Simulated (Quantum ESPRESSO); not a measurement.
## Variants of one calculation on MgSi (P-1, 12 atoms in the cell)

```xyz
12
Lattice="5.3202 0.0000 0.0000 -1.9669 5.2098 0.0000 -1.9302 -2.4348 7.8798" Properties=species:S:1:pos:R:3 pbc="T T T"
Mg     1.1754    -1.5212     5.4497
Mg     0.2478     4.2962     2.4300
Mg     2.3696     4.1139     0.3216
Mg    -0.9464    -1.3389     7.5582
Mg    -0.6088     1.1973     2.8459
Mg     2.0320     1.5777     5.0339
Si     3.6768    -0.8843     4.8391
Si    -2.2536     3.6593     3.0406
Si     3.6814     1.6057     0.1931
Si    -2.2582     1.1693     7.6866
Si    -0.6260     0.9946     5.7700
Si     2.0492     1.7804     2.1098
```

Base run A: PBEsol, GBRV 1.5 ultrasoft (PBESOL) pseudopotentials run with Quantum ESPRESSO, self-consistent single point.

Its settings: ecutwfc = 40 Ry; ecutrho = 200 Ry; occupations = smearing; smearing = marzari-vanderbilt; degauss = 0.0036749 Ry; potentials = {Mg: mg_pbesol_v1.4.uspp.F.UPF, Si: si_pbesol_v1.uspp.F.UPF}; K_POINTS = automatic 4 3 2 0 0 0; conv_thr = 1e-10 Ry.

The starting cell comes from a database of computed structures (which also holds hypothetical and non-ambient phases and stackings), without a prior relaxation at this level. Its lattice was rescaled by a random factor within 2.5 % of one. Without a gap this mesh is coarse (it stands for a supercell whose shortest vector is 17 Å).

ΔF is the free energy per atom less that of run A. A dash stands where there is no value to compare (another energy zero or no entropy term, no result, no spin, no clean gap, or a mesh too coarse for one). Absolute energies have different zeros for different potentials, functionals, Hubbard and dispersion terms and are not compared across them.

Runs D sample the zone with one or two k-points, far too few for so small a cell.

```tsv
run	change	ΔF (meV/atom)	pressure (GPa)	largest force (eV/Å)	k-points
A	base	0.00	1.14	0.181	14
B	nbnd: default → 50	0.00	1.14	0.181	14
C	nosym: default → true	0.00	1.14	0.181	14
D	K_POINTS: automatic 4 3 2 0 0 0 → automatic 2 2 1 1 1 1	-4.8	1.06	0.582	2
E	vdw_corr: default → grimme-d3; dftd3_version: default → 4; dftd3_threebody: default → false [PBEsol-D3(BJ)]	–	-1.69	0.184	14
F	ecutwfc: 40 Ry → 32 Ry; ecutrho: 200 Ry → 160 Ry	22.8	-1.23	0.183	14
G	smearing: marzari-vanderbilt → fermi-dirac; degauss: 0.0036749 Ry → 0.0073499 Ry	-5.3	1.18	0.201	14
H	K_POINTS: automatic 4 3 2 0 0 0 → automatic 2 2 2 0 0 0	37.2	1.47	0.392	8
I	pseudopotentials: {Mg: mg_pbesol_v1.4.uspp.F.UPF, Si: si_pbesol_v1.uspp.F.UPF} → {Mg: mg_pbe_v1.4.uspp.F.UPF, Si: si_pbe_v1.uspp.F.UPF}; input_dft: default → rvv10 [rVV10]	–	3.31	0.327	14
J	nosym: default → true; noinv: default → true	0.00	1.14	0.181	24
K	mixing_ndim: default → 16	0.00	1.14	0.181	14
```

Run D against A: The free energy drops by 4.8 meV/atom, the pressure stays near 1.06 GPa while the zz stress (positive for compression) goes from 1.03 to -2.19 GPa and the largest force goes from 0.181 to 0.582 eV/Å.

Run F against A: The free energy rises by 22.8 meV/atom, the pressure goes from 1.14 to -1.23 GPa and the largest force hardly changes (0.181 to 0.183 eV/Å).

Run H against A: The free energy rises by 37.2 meV/atom, the pressure goes from 1.14 to 1.47 GPa and the largest force goes from 0.181 to 0.392 eV/Å.
